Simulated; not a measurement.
**TiB2, alloy series**

Consider TiB$_{2}$ (space group P6/mmm, No. 191; a = 3.032 Å, c = 3.224 Å).

The other end (x = 1) is HfB2 (space group P6/mmm, No. 191): 9.96 Å³/atom, gap zero.

Hf replaces a fraction x of Ti; each row is one arrangement (x, atoms in the cell, starting space group or random), fully relaxed.

Level of theory: PBE (PAW; 420 eV plane waves; spin-orbit coupling left out).

Notes on the quantities. deviation of the volume from the linear: Vegard-type) interpolation.

| case | density | shortest interatomic distance | deviation of the volume from the linear |
|---|---|---|---|
| base | 4.50 g/cm³ | 3.308 bohr | – |
| x(Hf) = 0.25, 12 atoms, Pmmm | 6.32 g/cm³ | 3.294 bohr | +0.4 % |
| x(Hf) = 0.25, 12 atoms, Immm | 6.33 g/cm³ | 3.293 bohr | +0.3 % |
| x(Hf) = 0.25, 12 atoms, P6/mmm | 6.32 g/cm³ | 3.291 bohr | +0.4 % |
| x(Hf) = 0.333, 9 atoms, P6/mmm | 6.90 g/cm³ | 3.275 bohr | +0.5 % |
| x(Hf) = 0.5, 12 atoms, Cmcm | 8.03 g/cm³ | 3.373 bohr | +0.4 % |
| x(Hf) = 0.5, 12 atoms, C2/m | 8.02 g/cm³ | 3.309 bohr | +0.5 % |
| x(Hf) = 0.75, 12 atoms, Pmmm | 9.62 g/cm³ | 3.354 bohr | +0.3 % |

 
The shortest distance depends on the arrangement as well as on x: at x = 0.5 it is 3.373 bohr in the Cmcm cell and 3.309 bohr in the C2/m cell.

These are small ordered cells, not random alloys; other orderings at the same x differ. Whether these cells are dynamically stable was not tested. The final runs are not spin-polarised.
